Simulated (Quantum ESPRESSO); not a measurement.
Troubleshooting Quantum ESPRESSO: a failed run on LaGaSi (I4_1md, 6 atoms in the cell). The aim is a self-consistent single point with DFT, PBEsol, plane waves, GBRV 1.5 ultrasoft (PBESOL) pseudopotentials.

Cell that was meant: a = 7.8061 Å, b = 7.8061 Å, c = 7.8061 Å, α = 46.15°, β = 32.18°, γ = 32.18°.

Part of the input:

```fortran
 occupations = 'smearing'
 smearing = 'methfessel-paxton'
 degauss = 0.019992
 conv_thr = 1.0d-10
/
&electrons
/
ATOMIC_SPECIES
La   138.9055  la_pbesol_v1.uspp.F.UPF
Ga    69.7230  ga_pbesol_v1.4.uspp.F.UPF
```

Output, abridged:

```
     This program is part of the open-source Quantum ESPRESSO suite
     for quantum simulation of materials; please cite

 %%%%%%%%%%%%%%%%%%%%%%%%%%%%%%%%%%%%%%%%%%%%%%%%%%%%%%%%%%%%%%%%%%%%%%%%%%%%%%
     Error in routine  read_namelists (1):
      bad line in namelist &system: " conv_thr = 1.0d-10" (error could be in the previous line)
 %%%%%%%%%%%%%%%%%%%%%%%%%%%%%%%%%%%%%%%%%%%%%%%%%%%%%%%%%%%%%%%%%%%%%%%%%%%%%%

     stopping ...
```

Problem. Read the log: what does the program object to, and what is the fix?

Solution. The fault is a keyword in the wrong namelist. Each namelist knows its own keys alone. To fix it, move `conv_thr` from `&system` to `&electrons`. The program stopped before any SCF iteration.

The sound input it was made from differs as follows (other fixes are possible):
```diff
  degauss = 0.019992
- conv_thr = 1.0d-10
 /
 &electrons
+ conv_thr = 1.0d-10
 /
```

With that input, the run converged in 13 iterations: free energy E − TS -14337.9769 eV; Fermi level (on the code's own zero) 11.35 eV; pressure -2.65 GPa; largest force (vector length) 0.110 eV/Å (DFT, PBEsol, plane waves, GBRV 1.5 ultrasoft (PBESOL) pseudopotentials).

On the sound input: the starting cell comes from a database of computed structures (which also holds hypothetical and non-ambient phases and stackings), without a prior relaxation at this level.
